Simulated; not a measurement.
Cl on the 1x1 (001) surface of tetragonal WSi2 (cut with top plane Si), one in a 2x2 cell, energies for each (41.7 Å²). Energies are against ½ Cl2(g), without zero-point or thermal terms; each row is named by its start.

The numbers are results of PBE (plane waves to 420 eV, PAW), not measurements.

Set-up: 25 atoms, 6.4 Å thick at the start under the adsorbate (thin: gaps and levels are the slab's own); mesh 5x5x1; 0.1 eV smearing; dipole correction on; 12 atoms held, the rest relaxed; each run with such symmetry as its start has; no spin, no spin-orbit, no U, no dispersion correction.

A negative adsorption energy means that the adsorbate is more stable on the surface than in its reference. Heights count from the host atoms within 0.3 Å of the top one.

```csv
starting site,E_ads (eV),height (Å),nearest host atom (Å),bonded to,Δ work function (eV),lateral drift (Å)
top Si,-2.19,2.13,Si 2.10,Si,0.50,0.0
over W at depth 1.3 Å,[?],[?],W 2.72,W,[?],0.0
bridge Si-Si (span 3.2 Å),-1.45,[?],Si 2.51,2 Si,0.34,0.0
```

Task: Some entries are withheld; supply them.

Result: 
- over W at depth 1.3 Å, E_ads (eV): -1.58
- over W at depth 1.3 Å, height (Å): 1.47
- over W at depth 1.3 Å, Δ work function (eV): 0.14
- bridge Si-Si (span 3.2 Å), height (Å): 2.02
